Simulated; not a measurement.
Substrate model: beta-cristobalite SiO2(100) with geminal silanols, 2x2 cell, lowest Si atoms H-capped and held; cell 10.3 x 10.3 Å; in-plane lattice constant set by hand; about 5 Å thick over its heavy atoms, 20 atoms held. Method: PBE-D3(BJ) (plane waves to 420 eV, PAW). k mesh 1 x 1 x 1. The slab states were run without spin polarisation. A thicker slab, a larger cell or a denser mesh can move such energies by a tenth of an eV or more. Each barrier is the saddle point's height over the relaxed start (climbing-image NEB, finished by a saddle search where needed); no vibrational corrections are included. The saddle order is not shown. The relaxed ends are local minima reached from one prepared geometry each.

Elementary step: HF replaces an OH group, which becomes water. Bonds to break: Si(3)-O(50), F(a0)-H(a1). Bonds to form or keep: Si(3)-F(a0), O(50)-H(a1).

Relaxed start, atoms near the reaction:

```
atom   x (Å)  y (Å)  z (Å)
-----  -----  -----  -----
Si(1)  0.107  5.524  5.745
Si(3)  5.301  5.524  5.748
Si(6)  5.241  2.922  3.945
Si(7)  5.237  8.100  3.943
O(15)  0.547  6.837  4.883
O(16)  5.716  1.661  4.861
O(17)  4.878  9.422  4.815
O(18)  4.893  4.261  4.810
O(19)  5.697  6.831  4.865
O(25)  6.470  3.295  2.940
O(26)  3.907  7.650  3.131
O(40)  1.498  5.158  6.590
H(41)  1.374  4.482  7.275
O(42)  9.256  5.853  6.804
H(43)  8.319  5.583  6.652
O(48)  6.607  5.178  6.691
H(49)  6.374  5.024  7.633
O(50)  4.064  5.867  6.786
H(51)  3.119  5.624  6.586
F(a0)  5.097  5.286  9.012
H(a1)  4.541  5.558  8.258
```

Task: Is there a barrier, and what are it and the reaction energy?

Result: Barrier 1.09 eV forward and 1.30 eV back, reaction energy -0.21 eV (the top comes from a saddle search started at the highest image of an unfinished band).

Task: How long are the bonds that change, at the top of the path?

Result: 
```
pair         start (Å)  top (Å)  end (Å)
-----------  ---------  -------  -------
Si(3)-O(50)       1.65     1.80     4.36
Si(3)-F(a0)       3.28     2.06     1.60
O(50)-H(a1)       1.58     1.06     0.97
F(a0)-H(a1)       0.98     1.41     2.58
```

The cristobalite slab is an idealised model of a hydroxylated silica surface, not a relaxed bulk phase.
